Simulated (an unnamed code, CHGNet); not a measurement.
**Ladder of methods for the formation enthalpy of B20 (FeSi-type) CoSi**

Reference value: -0.511 ± 0.01 eV/atom (measured, 298 K, copied from a table, unchecked, not corrected to a static lattice; as tabulated in Wang et al. (2021), doi:10.1038/s41598-021-94550-5).

| level (code) | value (eV/atom) | difference (eV/atom) |
|---|---|---|
| CHGNet 0.3.0 (CHGNet) | -0.647 | -0.136 |
| LDA (unnamed code) | -0.769 | -0.258 |
| PBE (unnamed code) | -0.605 | -0.094 |
| PBEsol (unnamed code) | -0.729 | -0.218 |
| r²SCAN (unnamed code) | -0.493 | +0.018 |

Nearest, and too close to rank with a margin of 0.050 eV/atom (twice that across the reference) picked here for doubts on the reference and the settings, and for temperature and zero-point motion: r²SCAN (+0.018 eV/atom), PBE (-0.094 eV/atom). Farthest off, and too close to rank by the same margin: LDA (-0.258 eV/atom), PBEsol (-0.218 eV/atom). Within 0.1 eV/atom: PBE, r²SCAN.

The measured value isn't corrected to a static lattice, so vibrations enter the comparison.  CHGNet 0.3.0: the energies of CHGNet 0.3.0 hold corrections fitted to measured formation enthalpies. Each level is taken at its own relaxed cell. The four functionals share the same k meshes; the plane-wave cutoff is higher for r²SCAN than for the others. The unnamed code's density-functional and Hartree–Fock values are scalar-relativistic unless marked +SOC, with PAW data made under PBE.

Machine-learned potentials (CHGNet 0.3.0) are trained on DFT data, which may include these solids.

Differences are worked out from the printed values.

The unnamed code is a quantum-chemistry and plane-wave program.
